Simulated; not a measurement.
Results of r²SCAN (PAW) for NaNbO₃ (P4/mbm, No. 127, 10 atoms in the cell; start mp-4419; a measured phase of this formula has another space group).

Numerical settings: plane-wave cutoff 560 eV, 6×6×8 k mesh (along the axes of the cell as run), Fermi–Dirac smearing 0.01 eV, no spin polarisation, scalar-relativistic PAW data made under PBE.

Cell (relaxed at this level):

```
NaNbO3
1.0
    5.47815     0.00000     0.00000
    0.00000     5.47815     0.00000
    0.00000     0.00000     3.96081
Na Nb O
2 2 6
Direct
  0.00000   0.50000   0.50000
  0.50000   0.00000   0.50000
  0.50000   0.50000   0.00000
  0.00000   0.00000   0.00000
  0.80346   0.69654   0.00000
  0.19654   0.30346   0.00000
  0.30346   0.80346   0.00000
  0.69654   0.19654   0.00000
  0.00000   0.00000   0.50000
  0.50000   0.50000   0.50000
```

Task: Give the computed band gap, smallest direct gap on the k points sampled and direct gap at Γ.

Result: 
- band gap: 2.12 eV
- smallest direct gap on the k points sampled: 2.43 eV
- direct gap at Γ: 2.71 eV

Spin–orbit coupling is not included.

Cost on a shared machine: roughly 40 core-seconds.

A start named mp-… is a Materials Project structure, which need not be a measured phase.
